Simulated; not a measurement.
```yaml
crystal:
  lattice:
    - [40.19613, 0.00000, 0.00000]
    - [20.09806, 18.94864, -1.93394]
    - [0.00000, 0.00000, 3.86787]
  atoms:
    - { symbol: Si, position: [0.08254, 0.00048, 0.39274] }
    - { symbol: Si, position: [0.01978, 0.12532, 0.50230] }
    - { symbol: Si, position: [0.05387, 0.16797, 0.53559] }
    - { symbol: Si, position: [0.99194, 0.29291, 0.61970] }
    - { symbol: Si, position: [0.99994, 0.99914, 0.90436] }
    - { symbol: Si, position: [0.93714, 0.12400, 0.01632] }
    - { symbol: Si, position: [0.97128, 0.16667, 0.02817] }
    - { symbol: Si, position: [0.90933, 0.29162, 0.11424] }
    - { symbol: Si, position: [0.94355, 0.33422, 0.13953] }
    - { symbol: Si, position: [0.88169, 0.45923, 0.20088] }
    - { symbol: Si, position: [0.86096, 0.33271, 0.63771] }
    - { symbol: Si, position: [0.79910, 0.45771, 0.70145] }
    - { symbol: Si, position: [0.24884, 0.00114, 0.44319] }
    - { symbol: Si, position: [0.18591, 0.12616, 0.55588] }
    - { symbol: Si, position: [0.22061, 0.16674, 0.69071] }
    - { symbol: Si, position: [0.15907, 0.29187, 0.73161] }
    - { symbol: Si, position: [0.16510, 0.00169, 0.90174] }
    - { symbol: Si, position: [0.10236, 0.12645, 0.01340] }
    - { symbol: Si, position: [0.13706, 0.16804, 0.07309] }
    - { symbol: Si, position: [0.07519, 0.29306, 0.15278] }
    - { symbol: Si, position: [0.11003, 0.33429, 0.23963] }
    - { symbol: Si, position: [0.04821, 0.45948, 0.28268] }
    - { symbol: Si, position: [0.02654, 0.33487, 0.66846] }
    - { symbol: Si, position: [0.96467, 0.46001, 0.72615] }
    - { symbol: Si, position: [0.41737, 0.99711, 0.74814] }
    - { symbol: Si, position: [0.35439, 0.12243, 0.75669] }
    - { symbol: Si, position: [0.38851, 0.16523, 0.81020] }
    - { symbol: Si, position: [0.32658, 0.29036, 0.84707] }
    - { symbol: Si, position: [0.33212, 0.99818, 0.16799] }
    - { symbol: Si, position: [0.27004, 0.12354, 0.18871] }
    - { symbol: Si, position: [0.30532, 0.16456, 0.26296] }
    - { symbol: Si, position: [0.24343, 0.28994, 0.29529] }
    - { symbol: Si, position: [0.27798, 0.33194, 0.36094] }
    - { symbol: Si, position: [0.21611, 0.45707, 0.41870] }
    - { symbol: Si, position: [0.19441, 0.33252, 0.80438] }
    - { symbol: Si, position: [0.13259, 0.45771, 0.84743] }
    - { symbol: Si, position: [0.16746, 0.49888, 0.93444] }
    - { symbol: Si, position: [0.10559, 0.62390, 0.01417] }
    - { symbol: Si, position: [0.14033, 0.66544, 0.07357] }
    - { symbol: Si, position: [0.07758, 0.79021, 0.18512] }
    - { symbol: Si, position: [0.08355, 0.50014, 0.35543] }
    - { symbol: Si, position: [0.02202, 0.62526, 0.39617] }
    - { symbol: Si, position: [0.05675, 0.66580, 0.53143] }
    - { symbol: Si, position: [0.99383, 0.79081, 0.64435] }
    - { symbol: Si, position: [0.02867, 0.83225, 0.71166] }
    - { symbol: Si, position: [0.96655, 0.95552, 0.89958] }
    - { symbol: Si, position: [0.94346, 0.83416, 0.16671] }
    - { symbol: Si, position: [0.88368, 0.95376, 0.45933] }
    - { symbol: Si, position: [0.58254, 0.00048, 0.79885] }
    - { symbol: Si, position: [0.51978, 0.12533, 0.81410] }
    - { symbol: Si, position: [0.55387, 0.16799, 0.82342] }
    - { symbol: Si, position: [0.49195, 0.29293, 0.86426] }
    - { symbol: Si, position: [0.49994, 0.99915, 0.28598] }
    - { symbol: Si, position: [0.43714, 0.12403, 0.29886] }
    - { symbol: Si, position: [0.47129, 0.16669, 0.32962] }
    - { symbol: Si, position: [0.40933, 0.29165, 0.36852] }
    - { symbol: Si, position: [0.44356, 0.33424, 0.38578] }
    - { symbol: Si, position: [0.38169, 0.45925, 0.44946] }
    - { symbol: Si, position: [0.36097, 0.33273, 0.88612] }
    - { symbol: Si, position: [0.29911, 0.45773, 0.94737] }
    - { symbol: Si, position: [0.33333, 0.50033, 0.97292] }
    - { symbol: Si, position: [0.27136, 0.62528, 0.05897] }
    - { symbol: Si, position: [0.30548, 0.66797, 0.07079] }
    - { symbol: Si, position: [0.24268, 0.79284, 0.18274] }
    - { symbol: Si, position: [0.25073, 0.49901, 0.46716] }
    - { symbol: Si, position: [0.18880, 0.62394, 0.55138] }
    - { symbol: Si, position: [0.22287, 0.66663, 0.58483] }
    - { symbol: Si, position: [0.16010, 0.79147, 0.69440] }
    - { symbol: Si, position: [0.19387, 0.83452, 0.71515] }
    - { symbol: Si, position: [0.13126, 0.95877, 0.86406] }
    - { symbol: Si, position: [0.11138, 0.83318, 0.22303] }
    - { symbol: Si, position: [0.04876, 0.95744, 0.37192] }
    - { symbol: Si, position: [0.74886, 0.00108, 0.74944] }
    - { symbol: Si, position: [0.68593, 0.12611, 0.76161] }
    - { symbol: Si, position: [0.72063, 0.16670, 0.66720] }
    - { symbol: Si, position: [0.65908, 0.29184, 0.75138] }
    - { symbol: Si, position: [0.66508, 0.00169, 0.29104] }
    - { symbol: Si, position: [0.60236, 0.12646, 0.30410] }
    - { symbol: Si, position: [0.63709, 0.16802, 0.28621] }
    - { symbol: Si, position: [0.57521, 0.29305, 0.33142] }
    - { symbol: Si, position: [0.61004, 0.33430, 0.28578] }
    - { symbol: Si, position: [0.54821, 0.45949, 0.36789] }
    - { symbol: Si, position: [0.52656, 0.33488, 0.85753] }
    - { symbol: Si, position: [0.46468, 0.46002, 0.92496] }
    - { symbol: Si, position: [0.49920, 0.50205, 0.90137] }
    - { symbol: Si, position: [0.43730, 0.62743, 0.99422] }
    - { symbol: Si, position: [0.47257, 0.66848, 0.96154] }
    - { symbol: Si, position: [0.41050, 0.79385, 0.06675] }
    - { symbol: Si, position: [0.41607, 0.50165, 0.45271] }
    - { symbol: Si, position: [0.35410, 0.62679, 0.54096] }
    - { symbol: Si, position: [0.38822, 0.66961, 0.53013] }
    - { symbol: Si, position: [0.32526, 0.79489, 0.64769] }
    - { symbol: Si, position: [0.35898, 0.83821, 0.62889] }
    - { symbol: Si, position: [0.29920, 0.95781, 0.92088] }
    - { symbol: Si, position: [0.27612, 0.83641, 0.18792] }
    - { symbol: Si, position: [0.21400, 0.95970, 0.37530] }
    - { symbol: Si, position: [0.91740, 0.99708, 0.44003] }
    - { symbol: Si, position: [0.85440, 0.12239, 0.55685] }
    - { symbol: Si, position: [0.88851, 0.16520, 0.54616] }
    - { symbol: Si, position: [0.82657, 0.29033, 0.63440] }
    - { symbol: Si, position: [0.83217, 0.99808, 0.02139] }
    - { symbol: Si, position: [0.77007, 0.12346, 0.12602] }
    - { symbol: Si, position: [0.80533, 0.16452, 0.09273] }
    - { symbol: Si, position: [0.74343, 0.28990, 0.18581] }
    - { symbol: Si, position: [0.77797, 0.33192, 0.16215] }
    - { symbol: Si, position: [0.71610, 0.45706, 0.22957] }
    - { symbol: Si, position: [0.69441, 0.33251, 0.71931] }
    - { symbol: Si, position: [0.63258, 0.45771, 0.80147] }
    - { symbol: Si, position: [0.66745, 0.49889, 0.75564] }
    - { symbol: Si, position: [0.60557, 0.62392, 0.80083] }
    - { symbol: Si, position: [0.64031, 0.66546, 0.78286] }
    - { symbol: Si, position: [0.57754, 0.79024, 0.79613] }
    - { symbol: Si, position: [0.58355, 0.50015, 0.33589] }
    - { symbol: Si, position: [0.52201, 0.62527, 0.42024] }
    - { symbol: Si, position: [0.55672, 0.66585, 0.32551] }
    - { symbol: Si, position: [0.49376, 0.79089, 0.33773] }
    - { symbol: Si, position: [0.52863, 0.83229, 0.31165] }
    - { symbol: Si, position: [0.46653, 0.95556, 0.24703] }
    - { symbol: Si, position: [0.44339, 0.83421, 0.85866] }
    - { symbol: Si, position: [0.38362, 0.95383, 0.68551] }
    - { symbol: Si, position: [0.83333, 0.50032, 0.71850] }
    - { symbol: Si, position: [0.77136, 0.62527, 0.75740] }
    - { symbol: Si, position: [0.80549, 0.66795, 0.78817] }
    - { symbol: Si, position: [0.74269, 0.79282, 0.80103] }
    - { symbol: Si, position: [0.75072, 0.49900, 0.22296] }
    - { symbol: Si, position: [0.68879, 0.62394, 0.26357] }
    - { symbol: Si, position: [0.72286, 0.66663, 0.27291] }
    - { symbol: Si, position: [0.66009, 0.79148, 0.28818] }
    - { symbol: Si, position: [0.69387, 0.83450, 0.31029] }
    - { symbol: Si, position: [0.63126, 0.95876, 0.28581] }
    - { symbol: Si, position: [0.61136, 0.83319, 0.80125] }
    - { symbol: Si, position: [0.54875, 0.95745, 0.77674] }
    - { symbol: Si, position: [0.99920, 0.50205, 0.79175] }
    - { symbol: Si, position: [0.93732, 0.62744, 0.82419] }
    - { symbol: Si, position: [0.97257, 0.66850, 0.89809] }
    - { symbol: Si, position: [0.91052, 0.79390, 0.91848] }
    - { symbol: Si, position: [0.91607, 0.50163, 0.24004] }
    - { symbol: Si, position: [0.85412, 0.62677, 0.27683] }
    - { symbol: Si, position: [0.88824, 0.66960, 0.33041] }
    - { symbol: Si, position: [0.82526, 0.79490, 0.33823] }
    - { symbol: Si, position: [0.85900, 0.83820, 0.40050] }
    - { symbol: Si, position: [0.79921, 0.95779, 0.22855] }
    - { symbol: Si, position: [0.77611, 0.83641, 0.83946] }
    - { symbol: Si, position: [0.71399, 0.95969, 0.77553] }
```

Relaxed with PBE.

Question: Which line defects does this cell hold, and where do they run?

Answer: Si (diamond structure), 1/2<110> screw dipole: two lines along the third cell vector, Burgers vector (0.00, 0.00, 3.87) Å and its opposite, glide plane {111}, near (x, y) = (53, 17) Å and (33, 17) Å.
